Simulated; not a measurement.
## Hypothetical P4_2/nmc SnO2, pressure series

The reference is SnO₂ (space group P4_2/nmc, No. 137; a = 3.558 Å, c = 5.403 Å; a hypothetical phase, not in the database extracts checked).

Cell and atoms are relaxed at each pressure.

Levels (PAW): PBEsol (420 eV, no spin-orbit coupling); HSE06 (420 eV, no SOC).

```csv
pressure (GPa),"band gap, PBEsol (eV)","band gap, HSE06 (eV)"
-1,0.90,2.43
0,0.93,2.47
0.3,0.94,2.48
0.7,0.96,2.49
1.5,0.98,2.52
3,1.03,2.58
5,1.09,2.66
7.5,?,?
10,1.24,2.84
```

Question: Fit E_g = E₀ + αP + βP² to the rows shown and predict the withheld row.

Answer: Least squares on the printed values gives 

- PBEsol: E₀ = 0.93 eV, α = 32.8 meV/GPa, β = -0.20 meV/GPa² (largest residual 0.00 eV); this predicts 1.17 eV, and the run gives 1.17 eV, in agreement
- HSE06: E₀ = 2.47 eV, α = 38.1 meV/GPa, β = -0.076 meV/GPa² (largest residual 0.00 eV); this predicts 2.75 eV, and the run gives 2.75 eV, in agreement.

Single points use the geometry relaxed with PBEsol. HSE06 was sampled on its mesh, a few special points and the semilocal edge points, so its gap is an upper bound. Load acts through the strain it causes; cell and atoms are relaxed under it. Whether these cells are dynamically stable was not tested. Competing high-pressure phases were not computed. No dispersion term is included in the PBEsol runs.
